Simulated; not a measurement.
A computed series for GaSe: pressure series

Take GaSe in the beta-GaS type structure (space group P6_3/mmc, No. 194; a = 3.705 Å, c = 15.508 Å; layered, stacked along the Cartesian z axis) as the base.

Cell and atoms are relaxed at each pressure.

Levels (PAW, earlier PAW set): PBEsol-D3(BJ) (420 eV, without spin-orbit coupling); r2SCAN (500 eV, no SOC); HSE06 (420 eV, without spin-orbit coupling); PBEsol+SOC (420 eV, with spin-orbit coupling).

Band gaps by level, all at the geometries relaxed with PBEsol-D3(BJ):

```csv
case,PBEsol-D3(BJ),r2SCAN,HSE06,PBEsol+SOC
base,0.82 eV,1.25 eV,1.68 eV,0.79 eV
pressure 1.8 GPa,0.70 eV,1.09 eV,1.42 eV,0.67 eV
pressure 4.2 GPa,0.55 eV,…,…,0.52 eV
pressure 9 GPa,0.21 eV,…,0.80 eV,0.19 eV
```

Q: Complete the table.

A: 
- pressure 4.2 GPa, r2SCAN: 0.86 eV
- pressure 4.2 GPa, HSE06: 1.17 eV
- pressure 9 GPa, r2SCAN: 0.51 eV

Single points use the geometry relaxed with PBEsol-D3(BJ). The hybrid gap comes from the SCF mesh plus the semilocal run's edge points and a few special points and is an upper bound. Differences between runs with and without spin-orbit coupling are approximate. Load acts through the strain it causes; cell and atoms are relaxed under it. Whether these cells are dynamically stable was not tested. No other phases were tried under pressure. The zero or small gap of GaSe under pressure 9 GPa can change with the level of theory.
